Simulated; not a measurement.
Take BeSe in the zinc blende structure (space group F-43m, No. 216; a = 5.129 Å) as the base. Axes: x, y, z lie along the cube axes.

The change: biaxial strain −0.65 %, plane normal [001], relaxed out of plane (Cartesian); in-plane vectors clamped, the third vector and the atoms free.

Levels (PAW): PBEsol (420 eV, scalar-relativistic without spin-orbit coupling); r2SCAN (500 eV, scalar-relativistic without spin-orbit coupling).

The geometry is relaxed with PBEsol.

PBEsol pressure: 0.63 GPa
PBEsol electron mass: 0.83 mₑ along k, 0.26 mₑ across (at X)
PBEsol band gap: 2.40 eV
PBEsol width of the top valence band: 3.44 eV

Problem. How does going to r2SCAN change the pressure, electron mass, band gap and width of the top valence band?

Solution. The pressure goes up by 1.65 GPa, from 0.63 GPa to 2.28 GPa; the electron mass changes from 0.83 mₑ along k, 0.26 mₑ across (at X) to 0.82 mₑ along k, 0.26 mₑ across (at X); the band gap rises by 0.62 eV to 3.02 eV; the width of the top valence band stays essentially unchanged (3.44 eV against 3.45 eV).

Single points use the geometry relaxed with PBEsol. Their cutoffs differ, which shifts pressures a little. Effective masses come from finite differences of ±0.01 Å⁻¹. Along k means along the line from Γ to the band edge. Stability against distortions was not tested.
